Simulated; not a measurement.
Start of a relaxation of rock-salt TiN (0 0 1) on beta Ga2O3 (1 0 0) (film strained to the substrate, faces as cut), prepared with a machine-learned potential:

```yaml
crystal:
  lattice:
    - [5.87727, 0.00000, -0.07625]
    - [0.00000, 3.08342, -0.00204]
    - [-2.44795, -0.02399, 37.18454]
  atoms:
    - { symbol: Ga, position: [0.94715, 0.09662, 0.27500] }
    - { symbol: Ga, position: [0.57982, 0.62918, 0.05301] }
    - { symbol: Ga, position: [0.44472, 0.59564, 0.29685] }
    - { symbol: Ga, position: [0.06755, 0.13215, 0.02992] }
    - { symbol: O, position: [0.23853, 0.09575, 0.29804] }
    - { symbol: O, position: [0.29491, 0.63146, 0.02590] }
    - { symbol: O, position: [0.68830, 0.09793, 0.30206] }
    - { symbol: O, position: [0.83829, 0.63128, 0.02568] }
    - { symbol: O, position: [0.60283, 0.12926, 0.07982] }
    - { symbol: O, position: [0.92675, 0.59691, 0.24638] }
    - { symbol: Ga, position: [0.11252, 0.63064, 0.11135] }
    - { symbol: Ga, position: [0.41535, 0.10078, 0.21560] }
    - { symbol: Ga, position: [0.61134, 0.12708, 0.13395] }
    - { symbol: Ga, position: [0.92143, 0.60358, 0.19405] }
    - { symbol: O, position: [0.40572, 0.62828, 0.13283] }
    - { symbol: O, position: [0.12679, 0.10215, 0.19076] }
    - { symbol: O, position: [0.85276, 0.61893, 0.13726] }
    - { symbol: O, position: [0.67437, 0.11353, 0.18777] }
    - { symbol: O, position: [0.43853, 0.60087, 0.24334] }
    - { symbol: O, position: [0.09652, 0.13009, 0.08225] }
    - { symbol: Ga, position: [0.59731, 0.12831, 0.60153] }
    - { symbol: Ga, position: [0.24822, 0.60300, 0.37960] }
    - { symbol: Ga, position: [0.10940, 0.63618, 0.62471] }
    - { symbol: Ga, position: [0.75081, 0.10157, 0.35786] }
    - { symbol: O, position: [0.88229, 0.13482, 0.62881] }
    - { symbol: O, position: [0.95666, 0.60196, 0.35664] }
    - { symbol: O, position: [0.33950, 0.13453, 0.62901] }
    - { symbol: O, position: [0.50719, 0.59869, 0.35258] }
    - { symbol: O, position: [0.26736, 0.10390, 0.40820] }
    - { symbol: O, position: [0.57955, 0.62766, 0.57469] }
    - { symbol: Ga, position: [0.77454, 0.60676, 0.43909] }
    - { symbol: Ga, position: [0.07193, 0.12520, 0.54311] }
    - { symbol: Ga, position: [0.26796, 0.10916, 0.46043] }
    - { symbol: Ga, position: [0.57367, 0.62119, 0.52058] }
    - { symbol: O, position: [0.06317, 0.60857, 0.46380] }
    - { symbol: O, position: [0.77922, 0.12198, 0.52145] }
    - { symbol: O, position: [0.51434, 0.61340, 0.46672] }
    - { symbol: O, position: [0.33259, 0.11818, 0.51730] }
    - { symbol: O, position: [0.08545, 0.62628, 0.57230] }
    - { symbol: O, position: [0.75442, 0.10606, 0.41132] }
    - { symbol: N, position: [0.41642, 0.14630, 0.74216] }
    - { symbol: N, position: [0.91930, 0.14641, 0.74228] }
    - { symbol: N, position: [0.13763, 0.64361, 0.68264] }
    - { symbol: N, position: [0.64001, 0.64445, 0.68714] }
    - { symbol: N, position: [0.47751, 0.13919, 0.85553] }
    - { symbol: N, position: [0.97831, 0.13905, 0.85643] }
    - { symbol: N, position: [0.19761, 0.64432, 0.79850] }
    - { symbol: N, position: [0.69852, 0.64421, 0.79949] }
    - { symbol: N, position: [0.53590, 0.13490, 0.96784] }
    - { symbol: N, position: [0.03841, 0.13453, 0.97219] }
    - { symbol: N, position: [0.25602, 0.63615, 0.91261] }
    - { symbol: N, position: [0.75885, 0.63624, 0.91277] }
    - { symbol: Ti, position: [0.16738, 0.64628, 0.74166] }
    - { symbol: Ti, position: [0.66848, 0.64678, 0.74339] }
    - { symbol: Ti, position: [0.39761, 0.14530, 0.68761] }
    - { symbol: Ti, position: [0.88275, 0.14527, 0.68764] }
    - { symbol: Ti, position: [0.22682, 0.63917, 0.85556] }
    - { symbol: Ti, position: [0.72870, 0.63932, 0.85578] }
    - { symbol: Ti, position: [0.44721, 0.14415, 0.79920] }
    - { symbol: Ti, position: [0.94912, 0.14424, 0.79940] }
    - { symbol: Ti, position: [0.29314, 0.63442, 0.96719] }
    - { symbol: Ti, position: [0.77818, 0.63405, 0.96726] }
    - { symbol: Ti, position: [0.50667, 0.13613, 0.91161] }
    - { symbol: Ti, position: [0.00798, 0.13602, 0.91328] }
```

Computed with PBE (plane waves to 420 eV, PAW). No spin–orbit coupling; the runs are not spin-polarised. Its k-point mesh 5×8×1, Fermi–Dirac width 0.05 eV.

Held fixed: cell quantities a, b, gamma; free forces relaxed under 0.04 eV/Å.

What does it relax into, and how much energy is released?

The energy falls by 0.215 eV, and the end has space group P2_1.

```yaml
crystal:
  lattice:
    - [5.87725, 0.00000, -0.07734]
    - [0.00003, 3.08342, 0.00019]
    - [-2.45490, 0.00295, 37.18311]
  atoms:
    - { symbol: Ga, position: [0.94023, 0.12451, 0.27511] }
    - { symbol: Ga, position: [0.57990, 0.62519, 0.05367] }
    - { symbol: Ga, position: [0.43670, 0.62427, 0.29754] }
    - { symbol: Ga, position: [0.06712, 0.12547, 0.03014] }
    - { symbol: O, position: [0.23005, 0.12433, 0.29902] }
    - { symbol: O, position: [0.29363, 0.62537, 0.02665] }
    - { symbol: O, position: [0.68164, 0.12455, 0.30242] }
    - { symbol: O, position: [0.83841, 0.62538, 0.02636] }
    - { symbol: O, position: [0.59894, 0.12516, 0.08109] }
    - { symbol: O, position: [0.91832, 0.62455, 0.24691] }
    - { symbol: Ga, position: [0.10850, 0.62532, 0.11164] }
    - { symbol: Ga, position: [0.41165, 0.12440, 0.21653] }
    - { symbol: Ga, position: [0.60516, 0.12546, 0.13474] }
    - { symbol: Ga, position: [0.91656, 0.62423, 0.19414] }
    - { symbol: O, position: [0.39825, 0.62544, 0.13540] }
    - { symbol: O, position: [0.12264, 0.12430, 0.19202] }
    - { symbol: O, position: [0.84989, 0.62445, 0.13869] }
    - { symbol: O, position: [0.67042, 0.12534, 0.18888] }
    - { symbol: O, position: [0.43439, 0.62445, 0.24444] }
    - { symbol: O, position: [0.09067, 0.12529, 0.08284] }
    - { symbol: Ga, position: [0.60252, 0.12501, 0.60105] }
    - { symbol: Ga, position: [0.24285, 0.62460, 0.37960] }
    - { symbol: Ga, position: [0.11534, 0.62524, 0.62455] }
    - { symbol: Ga, position: [0.74640, 0.12464, 0.35717] }
    - { symbol: O, position: [0.88899, 0.12505, 0.62806] }
    - { symbol: O, position: [0.95300, 0.62465, 0.35569] }
    - { symbol: O, position: [0.34415, 0.12505, 0.62835] }
    - { symbol: O, position: [0.50143, 0.62449, 0.35229] }
    - { symbol: O, position: [0.26477, 0.12461, 0.40779] }
    - { symbol: O, position: [0.58402, 0.62501, 0.57363] }
    - { symbol: Ga, position: [0.77122, 0.62449, 0.43818] }
    - { symbol: Ga, position: [0.07438, 0.12501, 0.54305] }
    - { symbol: Ga, position: [0.26631, 0.12439, 0.46056] }
    - { symbol: Ga, position: [0.57768, 0.62514, 0.51997] }
    - { symbol: O, position: [0.06027, 0.62442, 0.46268] }
    - { symbol: O, position: [0.78462, 0.12516, 0.51929] }
    - { symbol: O, position: [0.51248, 0.62494, 0.46583] }
    - { symbol: O, position: [0.33301, 0.12470, 0.51601] }
    - { symbol: O, position: [0.09237, 0.62500, 0.57185] }
    - { symbol: O, position: [0.74870, 0.12452, 0.41027] }
    - { symbol: N, position: [0.42278, 0.12520, 0.74176] }
    - { symbol: N, position: [0.92384, 0.12520, 0.74175] }
    - { symbol: N, position: [0.14348, 0.62510, 0.68257] }
    - { symbol: N, position: [0.64493, 0.62513, 0.68472] }
    - { symbol: N, position: [0.48024, 0.12534, 0.85517] }
    - { symbol: N, position: [0.98051, 0.12533, 0.85567] }
    - { symbol: N, position: [0.20203, 0.62523, 0.79905] }
    - { symbol: N, position: [0.70231, 0.62523, 0.79955] }
    - { symbol: N, position: [0.53765, 0.12535, 0.96999] }
    - { symbol: N, position: [0.03909, 0.12534, 0.97216] }
    - { symbol: N, position: [0.25871, 0.62536, 0.91296] }
    - { symbol: N, position: [0.75978, 0.62535, 0.91296] }
    - { symbol: Ti, position: [0.17385, 0.62517, 0.74202] }
    - { symbol: Ti, position: [0.67326, 0.62521, 0.74244] }
    - { symbol: Ti, position: [0.40484, 0.12522, 0.68697] }
    - { symbol: Ti, position: [0.88673, 0.12520, 0.68696] }
    - { symbol: Ti, position: [0.23060, 0.62531, 0.85663] }
    - { symbol: Ti, position: [0.73141, 0.62534, 0.85668] }
    - { symbol: Ti, position: [0.45114, 0.12523, 0.79804] }
    - { symbol: Ti, position: [0.95194, 0.12522, 0.79809] }
    - { symbol: Ti, position: [0.29585, 0.62535, 0.96776] }
    - { symbol: Ti, position: [0.77771, 0.62534, 0.96774] }
    - { symbol: Ti, position: [0.50929, 0.12533, 0.91227] }
    - { symbol: Ti, position: [0.00871, 0.12536, 0.91270] }
```
